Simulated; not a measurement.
## Rock-salt LaSe

These are PBE (PAW) values and carry that method's errors.

Run with plane-wave cutoff 520 eV, scalar-relativistic PAW data made under PBE.

Cell (relaxed at this level):

```
CELL_PARAMETERS angstrom
      0.00000     3.05319     3.05319
      3.05319     0.00000     3.05319
      3.05319     3.05319     0.00000
ATOMIC_POSITIONS crystal
  La 0.00000 0.00000 0.00000
  Se 0.50000 0.50000 0.50000
```

For rock-salt LaSe, the bulk modulus B0 comes out as 68.5 GPa and the pressure derivative B′ of the bulk modulus comes out as 4.6.

Spin–orbit coupling is not included.

The computed numbers hold no vibrational or temperature effects.

It cost very roughly 2.0 core-minutes of CPU time.

The program is a first-principles code.
